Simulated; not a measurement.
System: interstitial Cu in KCl (Fm-3m) (charge state +1). The step: a concerted move, in which Cu travels most; the atom moves 3.19 Å along (0.00, 0.00, -0.50) of the unit cell; the moving atom starts with neighbours 4 Cl at 2.38 Å and ends with 4 Cl at 2.38 Å. DFT values are from the program (plane-wave PAW, 420 eV unless said) in a cell of 64 host sites, spin-restricted, static, with no finite-size correction. The charge state is imposed; whether it is stable for some Fermi level was not computed. Sites that were not tried may lie lower. For the PBE band: the saddle point's order was not checked, and it lies on a symmetry element of the cell, where a band can be held.

| Level | Forward barrier (eV) | Cost of the band or of the saddle's single point |
|---|---|---|
| CHGNet universal potential (has no charge state), its own band | 0.06 | - |
| PBE, the Γ point alone, band relaxed | 0.31 | roughly 9 core-minutes |
| PBE, a 2×2×2 k-point mesh shifted by half a step, same geometries | 0.30 | roughly 3 core-minutes |

The program is an electronic-structure code.
